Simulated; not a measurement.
Consider CdI$_{2}$ in the CdI2 type structure (space group P-3m1, No. 164; a = 4.242 Å, c = 6.822 Å; layered, stacked along the Cartesian z axis).

Structures relaxed with Kohn–Sham DFT with the PBE-D3(BJ) functional, run with PAW and 420 eV plane waves, scalar-relativistic without spin-orbit coupling.

Base:

Simulated powder pattern, Cu Kα, λ = 1.54184 Å (kinematic, ideal powder, no thermal factors, no anomalous dispersion; the 14 strongest lines at most, above 2 %, up to 2θ = 90°):

```json
[
 {"2θ (°)": "12.98", "I/Imax (%)": "19", "hkl": "(001)"},
 {"2θ (°)": "26.12", "I/Imax (%)": "5.8", "hkl": "(002)"},
 {"2θ (°)": "27.58", "I/Imax (%)": "100", "hkl": "(011)"},
 {"2θ (°)": "35.92", "I/Imax (%)": "47", "hkl": "(102)"},
 {"2θ (°)": "42.63", "I/Imax (%)": "33", "hkl": "(110)"},
 {"2θ (°)": "46.99", "I/Imax (%)": "22", "hkl": "(103)"},
 {"2θ (°)": "51.52", "I/Imax (%)": "17", "hkl": "(201)"},
 {"2θ (°)": "56.94", "I/Imax (%)": "12", "hkl": "(022)"},
 {"2θ (°)": "65.30", "I/Imax (%)": "8.0", "hkl": "(023)"},
 {"2θ (°)": "69.02", "I/Imax (%)": "14", "hkl": "(121)"},
 {"2θ (°)": "70.90", "I/Imax (%)": "14", "hkl": "(114)"},
 {"2θ (°)": "73.66", "I/Imax (%)": "11", "hkl": "(212)"},
 {"2θ (°)": "74.13", "I/Imax (%)": "6.0", "hkl": "(015)"},
 {"2θ (°)": "81.16", "I/Imax (%)": "8.7", "hkl": "(213)"}
]
```

Modification: the cell is scaled by 0.9800 in all directions; the atoms relax in the strained cell.

Predict the new powder pattern.


Simulated powder pattern, Cu Kα, λ = 1.54184 Å (kinematic, ideal powder, no thermal factors, no anomalous dispersion; the 14 strongest lines at most, above 2 %, up to 2θ = 90°):

| 2θ (°) | d (Å) | I/Imax (%) | hkl |
|---|---|---|---|
| 13.24 | 6.686 | 15 | (001) |
| 26.67 | 3.343 | 5.4 | (002) |
| 28.15 | 3.170 | 100 | (011) |
| 36.68 | 2.450 | 46 | (102) |
| 43.54 | 2.079 | 32 | (110) |
| 48.01 | 1.895 | 19 | (103) |
| 52.65 | 1.738 | 17 | (201) |
| 58.21 | 1.585 | 12 | (022) |
| 66.80 | 1.400 | 7.0 | (023) |
| 70.64 | 1.333 | 14 | (121) |
| 72.57 | 1.303 | 13 | (114) |
| 75.42 | 1.260 | 11 | (212) |
| 75.90 | 1.254 | 6.1 | (015) |
| 83.18 | 1.161 | 7.7 | (213) |

The indices refer to the base's conventional cell; one index is shown for lines that coincide.

Stability against distortions was not tested.
